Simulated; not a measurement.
# Step by step: formation energy of TiO2 (Pbcn) from the elements

This concerns the formation energy of TiO2 (Pbcn) from the elements. Reaction: Ti (hcp) + O2 (gas) → TiO2 (Pbcn). The sign is products less reactants. The value is per atom of the solid.

TiO2 (Pbcn), 12 atoms in the cell; spin state with PBE: run without spin. Conventional cell: a = 4.579 Å, b = 5.575 Å, c = 4.923 Å, α = β = γ = 90.00°.

The program with PAW potentials; structures come from PBE relaxations, nuclei static, no net charge. The program runs with its PAW set soft_1. Other levels take these structures, unless marked own geometry. The lattices are those relaxed with PBE, so at other levels the solids can be strained, which adds to the spread. A dispersion term (D3(BJ), or D4 for r2SCAN) was computed beside these levels and is taken off wherever the name lacks it. Space groups of crystals are read within 0.01 Å.

Total energies of the cells in eV, at zero smearing width. They compare only within one column; the weights balance every element.

```tsv
cell	atoms	weight	r2SCAN	r2SCAN (own geometry)
TiO2 (Pbcn)	12	+1	-14585.17999	-14585.23013
Ti (hcp)	2	−2	-5008.74349	-5008.74399
O2 (gas)	2	−4	-1131.97288	-1131.97928
```

r2SCAN: (-14585.17999) − 2 × (-5008.74349) − 4 × (-1131.97288) = -39.801 eV; dividing by 12 atoms gives -3.32 eV/atom.

r2SCAN (own geometry): (-14585.23013) − 2 × (-5008.74399) − 4 × (-1131.97928) = -39.825 eV; dividing by 12 atoms gives -3.32 eV/atom.

What follows from the r2SCAN value: A formula unit of TiO2 has 3 atoms, so it forms with -3.3168 × 3 = -9.950 eV, or -960.0 kJ/mol at 96.485 kJ/mol per eV.
